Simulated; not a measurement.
Terminations of the (111) surface of silicon, measured from the surface 'H on every dangling bond'. Atoms come from or go to: B: alpha boron, Br: ½ Br2(g), C: graphite, Cl: ½ Cl2(g), Ge: germanium, H: ½ H2(g), I: ½ I2(g), Si: silicon. ΔE is the energy of forming the row's surface from that one (negative: more stable at these reservoirs); the vacuum level's shift is aligned on the shared bottom. No zero-point or thermal terms. These are constructed structures in small cells; real faces may alloy, dewet or reconstruct in larger ones, and not all known structures of the face are among them. Slabs of about 12 Å, Fermi-Dirac smearing of 0.025 eV. Bottom of the slabs: built like the top, H on every dangling bond, free. Relaxed from the named starts with such symmetry as they have, on meshes of like density; energies extrapolated to zero smearing; spin only where a row says so; no spin-orbit coupling, no U. Brackets mark spin-polarised runs, whose order is one that fits the cell. A dash marks a value that is undefined for that row (no clear gap, or no work function of a gapped slab) or was not read reliably on its mesh.

All values below come from PBE (plane waves to 420 eV, PAW).

```csv
surface,atoms added per 1x1,ΔE per 1x1 (eV),slab gap (eV),shift of the vacuum level (eV),work function (eV)
"C on one of 1 atoms under the surface, Cl on every dangling bond (1 C–Si bonds formed)","+1 C, +1 Cl, -1 H, -1 Si",0.64,–,0.81,5.44
"Ge on the surface atoms and those under them, no caps [spin, 0.8 μB a cell]","+2 Ge, -1 H, -2 Si",1.08,–,0.37,4.81
"B on one of 1 surface atoms, no caps","+1 B, -1 H, -1 Si",[?],0.62,-0.19,–
"B on one of 1 atoms under the surface, H on every dangling bond [spin start, no net moment]","+1 B, -1 Si",1.88,–,1.21,6.14
CH3 on every dangling bond,"+1 C, +2 H",-0.82,0.98,-0.88,–
Br on every dangling bond,"+1 Br, -1 H",-1.08,0.88,0.73,–
"C on one of 1 atoms under the surface, H on every dangling bond (1 C–Si bonds formed)","+1 C, -1 Si",2.28,–,-0.06,4.60
"Ge on one of 1 atoms of the third shell, no caps [spin, 1.0 μB a cell]","+1 Ge, -1 H, -1 Si",1.19,[?],0.22,–
"Ge on all atoms bonded under the surface atoms, H on every dangling bond","+1 Ge, -1 Si",0.08,0.90,-0.02,–
I on every dangling bond,"-1 H, +1 I",-0.45,0.44,0.29,–
"Ge on all surface atoms, H on every dangling bond","+1 Ge, -1 Si",[?],0.91,0.01,–
Cl on every dangling bond,"+1 Cl, -1 H",[?],0.92,1.09,–
```

Q: Complete the blanks.

A: 
- B on one of 1 surface atoms, no caps, ΔE per 1x1 (eV): 1.98
- Ge on one of 1 atoms of the third shell, no caps [spin, 1.0 μB a cell], slab gap (eV): 0.22
- Ge on all surface atoms, H on every dangling bond, ΔE per 1x1 (eV): 0.19
- Cl on every dangling bond, ΔE per 1x1 (eV): -1.51
